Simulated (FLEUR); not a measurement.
Several settings converged on TiC (I4mm, 2 atoms in the cell)

```
CELL_PARAMETERS angstrom
      0.00000     2.15850     2.15850
      2.15850     0.00000     2.15850
      2.15850     2.15850     0.00000
ATOMIC_POSITIONS crystal
  Ti 0.01158 0.01158 0.98842
  C  0.50000 0.50000 0.50000
```

Base method: FLEUR with PBE, all-electron FLAPW (FLEUR), scalar-relativistic valence.

Base settings: Kmax = 4.5 1/bohr; GmaxXC = 18 1/bohr; xcFunctional = pbe; jspins = 1; l_soc = F; mode = hist; fermiSmearingEnergy = 0.00367493 Htr; mesh (inpgen div1-3) = 6 6 6; inpgen gamma flag = true; Gmax = 18 1/bohr.

Core times come from one kind of shared machine, to one figure; runs under 30 s give none. Load from other jobs blurs them, so a finer mesh can seem cheaper than a coarser one, as 12 12 12 does beside 10 10 10 in the second ladder.

**The k-point mesh**

Moved along: kpt_gamma.

Only quantities that move along the ladder and can be compared are tabulated.

```csv
kpt_div,free energy less the last step's (meV/atom),largest difference of a force vector from the last step's (eV/Å),core time / last (rough)
2 2 2,691.54,0.042,–
4 4 4,23.00,0.082,–
6 6 6,3.59,0.047,0.2
7 7 7,2.05,0.012,0.3
9 9 9,0.66,0.002,0.6
11 11 11,0.24,0.002,1
12 12 12,0.00,0.000,1
```

Coarsest kpt_div that holds the free energy within 0.5 meV/atom of the last step, with all finer ones: 11 11 11; the step before is off by 0.66 meV/atom.

Coarsest kpt_div that holds the forces within 0.01 eV/Å of the last step, with all finer ones: 9 9 9; the step before is off by 0.012 eV/Å.

**The k-point mesh at a smearing width of 0.05 eV**

In this ladder: fermiSmearingEnergy = 0.00183747 Htr. Moved along: kpt_gamma.

Only quantities that move along the ladder and can be compared are tabulated.

| kpt_div | free energy less the last step's (meV/atom) | largest difference of a force vector from the last step's (eV/Å) | core time / last (rough) |
|---|---|---|---|
| 5 5 5 | 14.80 | 0.215 | – |
| 7 7 7 | 2.60 | 0.027 | – |
| 10 10 10 | 0.39 | 0.002 | 0.3 |
| 12 12 12 | -0.22 | 0.000 | 0.2 |
| 17 17 17 | 0.00 | 0.000 | 1 |

Coarsest kpt_div that holds the free energy within 0.5 meV/atom of the last step, with all finer ones: 10 10 10, at about 0.3 of the last step's time; the step before is off by 2.6 meV/atom.

Coarsest kpt_div that holds the forces within 0.01 eV/Å of the last step, with all finer ones: 10 10 10, at about 0.3 of the last step's time; the step before is off by 0.027 eV/Å.

On the base run: the starting cell has typed, rounded lattice constants, without a prior relaxation at this level. Its lattice was rescaled by up to half a per cent. One atom was moved a little off its site on purpose. Spin polarisation is off. Values depend on the basis (sphere radii, cutoffs, local orbitals), which need not be converged.
